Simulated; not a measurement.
LaTiO2N (P1, No. 1, 20 atoms in the cell; start mp-754453), treated with PBEsol (PAW).

Run with plane-wave cutoff 520 eV, 6×6×4 k mesh (along the axes of the cell as run), Fermi–Dirac smearing 0.01 eV, no spin polarisation, scalar-relativistic PAW data made under PBE.

Cell (relaxed at this level):

LaTiNO2 has the triclinic space group P1 (No. 1), Pearson symbol aP20. Cell: a = 5.5560 Å, b = 5.5664 Å, c = 7.7989 Å, α = 89.88°, β = 89.94°, γ = 88.76°. La1 on 1a is surrounded by 3 O at 2.433–2.571 Å and 4 O at 2.973–3.221 Å and 3 N at 2.592–2.605 Å and 2 N at 2.987–2.997 Å. La2 on 1a has 3 O at 2.465–2.498 Å and 2 O at 2.748–2.884 Å and 4 O at 3.046–3.142 Å and 3 N at 2.516–2.753 Å. La3 on 1a has 5 O at 2.433–2.700 Å and 4 O at 3.001–3.171 Å and 1 N at 2.473 Å and 2 N at 2.753–2.759 Å. La4 on 1a is surrounded by 7 O at 2.389–3.287 Å and 3 N at 2.557–2.723 Å and 2 N at 2.947–3.042 Å. Ti1 on 1a has 4 N at 1.908–2.056 Å and 2 O at 2.000–2.098 Å (octahedral). Ti2 on 1a is surrounded by 1 N at 1.816 Å and 5 O at 1.992–2.112 Å (octahedral). Ti3 on 1a is coordinated by 3 N at 1.924–1.979 Å and 3 O at 1.979–2.114 Å (octahedral). Ti4 on 1a is coordinated by 6 O at 1.903–2.010 Å (octahedral). 12 further independent sites are not listed. (Neighbours: up to the widest gap in distance over summed covalent radii, below 1.35, at either atom; cation-cation and far metal-metal contacts left out.)

Task: Predict the band gap and Γ–Γ gap.

Result: 
* **band gap**: 0.43 eV (on the SCF k mesh)
* **Γ–Γ gap**: 0.47 eV

Spin–orbit coupling is not included.

Computed values are for the static lattice.

A start named mp-… is a Materials Project structure, which need not be a measured phase.
